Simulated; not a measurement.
## TaN, pressure series

Start from TaN in the rock salt structure (space group Fm-3m, No. 225; a = 4.376 Å).

Cell and atoms are relaxed at each pressure.

Computed with plane-wave PAW DFT at the PBEsol level (unnamed code 420 eV), spin-orbit coupling left out.

```tsv
P (GPa)	V (Å³/atom)
-1.99	10.531
-0.99	10.501
0.89	10.446
2.08	10.412
4.50	10.344
9.00	10.224
15.00	10.075
22.50	9.904
30.00	9.747
```

Problem. Fit a third-order Birch–Murnaghan equation of state.

Solution. Least squares on P(V) = (3B₀/2)[(V₀/V)^(7/3) − (V₀/V)^(5/3)]·[1 + (3/4)(B₀′ − 4)((V₀/V)^(2/3) − 1)] gives V₀ = 10.47 Å³/atom, B₀ = 357 GPa and B₀′ = 4.4.

Relaxations can't break the symmetry they start with, and stability was not tested. Rock salt TaN is metastable: at ambient conditions the stable phase is hexagonal.
